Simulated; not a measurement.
O on the 1x1 (100) surface of rock-salt TiN (cut with top plane N + Ti), one in a 2x2 cell: adsorption energies (eV for each) against ½ O2(g) (plane waves, PAW). Structures relaxed with PBE; the other functionals are single points on them, with slab and gas at the same level. No dispersion, zero-point or thermal terms. Rows are starts at which the adsorbate stayed; left out, since it moved away, changed or didn't bind there, or the run didn't converge: bridge N-Ti (span 2.1 Å); top N.

Host crystal: rock-salt TiN, a metal or without a clear band gap (PBE).

Slab: 33 atoms, 6.5 Å thick at the start under the adsorbate (thin: gaps and levels are the slab's own); k 5x5x1, smearing 0.1 eV, dipole-corrected; 16 atoms held, the rest relaxed; each run kept the symmetry of its start, which here bars O from moving sideways, so a listed site need not be a minimum; spin where the adsorbate may keep a moment, no spin-orbit, no U, no dispersion correction.

```
site                PBE   RPBE  r2SCAN
----------------  -----  -----  ------
top Ti            -2.88  -2.86   -3.18
hollow N-N-Ti-Ti  -1.99  -1.86   -2.29
```

RPBE moves the energies by 0.08 eV on average against PBE and puts 'top Ti' lowest, as PBE does. r2SCAN moves the energies by -0.30 eV on average against PBE and puts 'top Ti' lowest, as PBE does.

The program is a quantum-chemistry and plane-wave code.
